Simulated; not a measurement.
## Au, response to strain

Base system: Au in the fcc (Cu type) structure (space group Fm-3m, No. 225; relaxed with 0.1 eV smearing).

```
Au
1.0
    0.00000     2.06226     2.06226
    2.06226     0.00000     2.06226
    2.06226     2.06226     0.00000
Au
1
Cartesian
  0.00000   0.00000   0.00000
```

Cartesian axes are those of the cell as printed.

Strains are applied to the cell and any free atomic positions relax; under biaxial strain the out-of-plane vector relaxes too.

All numbers come from plane-wave PAW DFT at the r2SCAN level (unnamed code 500 eV), no spin-orbit coupling.

Notes on the quantities. in-plane stress: mean in-plane stress (compression positive).

| variant | out-of-plane strain | in-plane stress |
|---|---|---|
| biaxial strain +0.50 %, plane normal [001], relaxed out of plane | -0.90 % | (withheld) |
| biaxial strain +1.00 %, plane normal [001], relaxed out of plane | -1.79 % | -0.4 GPa |
| biaxial strain +1.50 %, plane normal [001], relaxed out of plane | -2.67 % | -0.6 GPa |
| biaxial strain +2.00 %, plane normal [001], relaxed out of plane | -3.53 % | -0.7 GPa |
| biaxial strain +2.50 %, plane normal [001], relaxed out of plane | (withheld) | -0.9 GPa |
| biaxial strain +3.00 %, plane normal [001], relaxed out of plane | -5.25 % | -0.9 GPa |

Complete the table.


- biaxial strain +0.50 %, plane normal [001], relaxed out of plane, in-plane stress: -0.2 GPa
- biaxial strain +2.50 %, plane normal [001], relaxed out of plane, out-of-plane strain: -4.39 %

Stability against distortions was not tested.
